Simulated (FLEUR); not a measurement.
FLEUR run on ZnO (P6_3mc, 4 atoms in the cell): self-consistent single point.

Method of the run: PBEsol, all-electron FLAPW (FLEUR), scalar-relativistic valence.

```
CELL_PARAMETERS angstrom
      3.23735     0.00000     0.00000
     -1.61868     2.80363     0.00000
      0.00000     0.00000     5.22206
ATOMIC_POSITIONS crystal
  Zn 0.66667 0.33333 0.50059
  Zn 0.33333 0.66667 0.00059
  O  0.66667 0.33333 0.87972
  O  0.33333 0.66667 0.37972
```

Reference input (self-consistent single point, DFT, PBE, all-electron FLAPW (FLEUR), scalar-relativistic valence): Kmax = 4.7 1/bohr; GmaxXC = 18.8 1/bohr; xcFunctional = pbe; jspins = 1; l_soc = F; mode = hist; fermiSmearingEnergy = 0.00073499 Htr; mesh (inpgen div1-3) = 8 8 5; inpgen gamma flag = true; Gmax = 18.8 1/bohr; numbands = 0; maxIterBroyd = 40. This run's input differs from it in these lines:

```diff
@@ -16,2 +16,3 @@
 &comp jspins=1 /
+&exco xctyp='PBEs' /
 &kpt div1=8 div2=8 div3=5 gamma=t /
@@ -28,3 +29,3 @@
       <coreElectrons ctail="T" frcor="F" kcrel="0" coretail_lmax="0"/>
-      <xcFunctional name="pbe" relativisticCorrections="F"/>
+      <xcFunctional name="PBEs" relativisticCorrections="F"/>
       <magnetism jspins="1"/>
```

Output (repeated stretches shortened):

```
 Iteration:     1   Distance:      22.26471499 me/bohr^3
 Iteration:     2   Distance:      19.02212862 me/bohr^3
 Iteration:     3   Distance:       9.03087858 me/bohr^3
 Iteration:     4   Distance:       5.94696554 me/bohr^3
 Iteration:     5   Distance:       3.85128539 me/bohr^3
   [... 8 lines left out ...]
 Iteration:    14   Distance:       0.00012064 me/bohr^3
 Iteration:    15   Distance:       0.00001646 me/bohr^3
 Iteration:    16   Distance:       0.00001381 me/bohr^3
 Iteration:    17   Distance:       0.00000127 me/bohr^3
 Reset of history
 Run finished successfully
 Stop message:
   Structural relaxation: new displacements generated

[file out, last iteration]
             iter=     18
[...]
          total density-effective poten   -5.9315454391E+03
          total charge density-energy d   -1.5713553850E+02
 Updated energy parameters for spin:           1
[...]
 fermi energy and band-weighting factors:

[...]
FERMIE:
          first approx. to ef    (T=0)  :   0.178807 htr   (energy of the highest occ. eigenvalue)
          number of occ. states  (T=0)  :        540
          first approx. to seigv (T=0)  :  -0.716986 htr
          sum of weights of occ. states :  18.000000
          sum of semicore charge        :   0.000000 e
FERHIS:  Fermi-Energy by histogram:
          bandgap                     :   0.026548 htr
   [... lines left out ...]
          charge neutrality (T=0)     :   0.000000    (zero if the highest occ. eigenvalue is "entirely" occupied)
 Direct bandgap for spin            1 :    2.6547539067741543E-002  Htr
 ---->    free energy=                     -3739.5109861159 htr
   [... lines left out ...]
      extrapolation for T->0
 ---->    total electron energy=           -3739.5109861159 htr
 ***** TOTAL FORCES ON ATOMS *****
 TOTAL FORCE FOR ATOM TYPE=  1  X= -3.059   Y=  1.766   Z= -4.928
                       FX_TOT= 0.000000 FY_TOT= 0.000000 FZ_TOT= 0.000110
 TOTAL FORCE FOR ATOM TYPE=  2  X= -3.059   Y=  1.766   Z= -1.187
                       FX_TOT= 0.000000 FY_TOT= 0.000000 FZ_TOT=-0.000014
```

The run converged in 17 iterations. FLEUR gives forces in its relaxation mode, with a further iteration, so its stop message speaks of a relaxation. Against the reference run the largest force hardly changes (0.005 to 0.006 eV/Å) and the gap on the mesh goes from 0.830 to 0.722 eV.

The starting cell comes from a database of computed structures (which also holds hypothetical and non-ambient phases and stackings), without a prior relaxation at this level. Values depend on the basis (sphere radii, cutoffs, local orbitals), which need not be converged.

Cost on one core of a shared machine: roughly 2 min.
